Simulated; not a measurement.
CdSe under load (space group F-43m), r2SCAN with spin-orbit coupling, rigid bands. Condition of this run: hydrostatic pressure 2 GPa (the target of the relaxation). Band gap 1.00 eV, N_c = 8.33e17 cm⁻³ and N_v = 2.92e19 cm⁻³ at 300 K, conductivity masses of 0.107 mₑ (electrons) and 0.747 mₑ (holes). Take k_BT = 0.02585 eV.

Task: What thermal injection velocity √(2k_BT/πm) limits a ballistic channel?

Result: 1.64e7 cm/s for electrons and 6.22e6 cm/s for holes, a ratio of √(m_h/m_e) = 2.64, for dilute carriers.

Task: Find the intrinsic carrier density and the intrinsic Fermi level.

Result: n_i = √(N_c N_v) exp(−E_g/2k_BT) = 4.93e18 × exp(−19.34) = 2.0e10 cm⁻³. The level lies (k_BT/2) ln(N_v/N_c) = 46 meV from mid-gap (positive towards the conduction band). Each 0.1 eV added to the gap lowers n_i by a factor of 6.9.

Rigid bands with the computed gap; masses take one relaxation time for all states.
